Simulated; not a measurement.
Starting structure for Au on the 1x1 (110) surface of bcc Ta, one in a 2x2 cell, started at the site 'bridge Ta-Ta (span 3.3 Å)'.

```yaml
crystal:
  lattice:
    - [5.74873, 0.00000, 0.00000]
    - [-1.91624, 5.41995, 0.00000]
    - [0.00000, 0.00000, 26.50000]
  atoms:
    - { symbol: Ta, position: [0.25000, 0.25000, 0.37115] }
    - { symbol: Ta, position: [0.25000, 0.75000, 0.37115] }
    - { symbol: Ta, position: [0.75000, 0.25000, 0.37115] }
    - { symbol: Ta, position: [0.75000, 0.75000, 0.37115] }
    - { symbol: Ta, position: [0.00000, 0.00000, 0.45545] }
    - { symbol: Ta, position: [0.00000, 0.50000, 0.45545] }
    - { symbol: Ta, position: [0.50000, 0.00000, 0.45545] }
    - { symbol: Ta, position: [0.50000, 0.50000, 0.45545] }
    - { symbol: Ta, position: [0.25000, 0.25000, 0.54455] }
    - { symbol: Ta, position: [0.25000, 0.75000, 0.54455] }
    - { symbol: Ta, position: [0.75000, 0.25000, 0.54455] }
    - { symbol: Ta, position: [0.75000, 0.75000, 0.54455] }
    - { symbol: Ta, position: [0.00000, 0.00000, 0.62885] }
    - { symbol: Ta, position: [0.00000, 0.50000, 0.62885] }
    - { symbol: Ta, position: [0.50000, 0.00000, 0.62885] }
    - { symbol: Ta, position: [0.50000, 0.50000, 0.62885] }
    - { symbol: Au, position: [0.25000, 0.25000, 0.72922] }
```

All values below come from PBE (plane waves to 420 eV, PAW).

Slab: 17 atoms, 6.8 Å thick at the start under the adsorbate (thin: gaps and levels are the slab's own); k 5x5x1, smearing 0.1 eV, dipole-corrected; 8 atoms held, the rest relaxed; symmetry of the start imposed; no spin, no spin-orbit, no U, no dispersion correction. Held atoms (counted from 1): 1, 2, 3, 4, 5, 6, 7, 8.

Which atoms move most when this structure relaxes, how far, and what energy is gained?

the energy falls by 0.97 eV. At the end it is bonded to 4 Ta. In PBE it is, or lies within 0.03 eV of, the lowest of the starts that converged. Moves over a fifth of the largest (Å, atoms counted from 1):

```csv
atom,Δx,Δy,Δz
Au17,0.00,0.00,-0.61
Ta13,-0.08,-0.11,0.02
Ta16,0.08,0.11,0.02
```

Path of the relaxation:

```tsv
step	E − E_final (eV)	largest force component (eV/Å)
1	0.974	2.221
2	0.439	1.845
3	0.128	0.864
4	0.009	0.119
5	0.001	0.051
6	0.000	0.017
```
